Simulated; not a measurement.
Input:

```
CELL_PARAMETERS angstrom
      4.14863     0.00000     0.00000
      0.00000     4.14863     0.00000
      0.00000     0.00000     4.10632
ATOMIC_POSITIONS crystal
  Ba 0.50000 0.50000 0.50000
  Sn 0.00000 0.00000 0.00000
  O  0.00000 0.50000 0.00000
  O  0.50000 0.00000 0.00000
  O  0.00000 0.00000 0.50000
```

These are PBEsol with spin-orbit coupling, rigid bands (plane waves, PAW) values and carry that method's errors. Condition of this run: biaxial stress xx = yy = -2 GPa (compression positive) (the target of the relaxation). How the cell was made: cell and atoms relaxed with PBEsol, then loaded as said.

Problem. Predict the hole conductivity mass (n e² τ/σ) at 300 K, by direction if it differs.

Solution. 2.1 (x), 2.1 (y), 1.67 (z) mₑ.

Problem. What conductivity effective mass do dilute electrons have at 300 K?

Solution. 0.163 mₑ.

Problem. And the band gap?

Solution. 0.74 eV at this level; semilocal functionals usually fall short of the measured gap.

Rigid bands, one relaxation time for all states, no polarons.
